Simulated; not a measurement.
System: interstitial H in rhombohedral GeTe (charge state -1). Level of theory: PBE, PAW (plane waves to 420 eV).

54-site cell at the relaxed PBE lattice, one k-point at (0.125, 0.250, 0.250), smearing 0.01 eV, spin-restricted, no finite-size correction. No zero-point or tunnelling terms. Spin-orbit coupling is left out. The charge state is imposed; whether it is stable for some Fermi level was not computed. Sites that were not tried may lie lower. The start lies 0.23 eV above the lowest site run (PBE). The order of the sites in energy changes with the mesh.

Barriers: single points on a 2×2×2 k-point mesh shifted by half a step along c at the bands' geometries (they differ from the bands' own by up to 0.17 eV, and are uncertain by about as much).

The step: several atoms move together, H the farthest. Atoms about the jump, Cartesian Å from the middle of the jump, before and after:

```csv
atom,x0,y0,z0,x1,y1,z1
H1,-1.15,-1.00,-0.56,1.15,1.00,0.56
Ge2,-0.98,0.20,0.51,-0.43,0.26,0.44
Te3,1.02,1.21,-1.75,1.04,1.23,-2.20
Te4,-1.03,-2.62,-1.99,-1.05,-2.41,-1.81
Ge5,1.12,-1.25,-3.33,1.09,-1.25,-3.45
Te6,-3.14,1.21,-1.80,-3.15,1.22,-1.83
Te7,1.06,-1.21,1.80,1.12,-1.44,2.08
Ge8,-1.01,2.43,-3.27,-1.10,2.48,-3.43
Ge9,3.22,-0.03,0.30,2.84,0.19,0.49
Ge10,-3.13,-1.24,-3.34,-3.14,-1.20,-3.32
Te11,-1.08,2.81,2.14,-1.07,2.54,1.94
Ge12,1.07,-3.63,0.31,1.10,-3.70,0.33
```

Problem. Give the saddle-point geometry and the barrier.

Solution. 
| atom | x | y | z |
|---|---|---|---|
| H1 | -0.36 | -0.08 | -0.83 |
| Ge2 | -1.17 | 0.05 | 0.59 |
| Te3 | 1.20 | 1.29 | -1.91 |
| Te4 | -1.02 | -2.44 | -1.84 |
| Ge5 | 1.16 | -1.21 | -3.35 |
| Te6 | -3.12 | 1.24 | -1.76 |
| Te7 | 1.02 | -1.20 | 1.87 |
| Ge8 | -0.96 | 2.47 | -3.28 |
| Ge9 | 3.21 | 0.05 | 0.37 |
| Ge10 | -3.09 | -1.18 | -3.29 |
| Te11 | -1.04 | 2.61 | 1.97 |
| Ge12 | 1.12 | -3.60 | 0.32 |
It lies 0.12 eV above the start and 0.35 eV above the end. The saddle point's order was not checked.
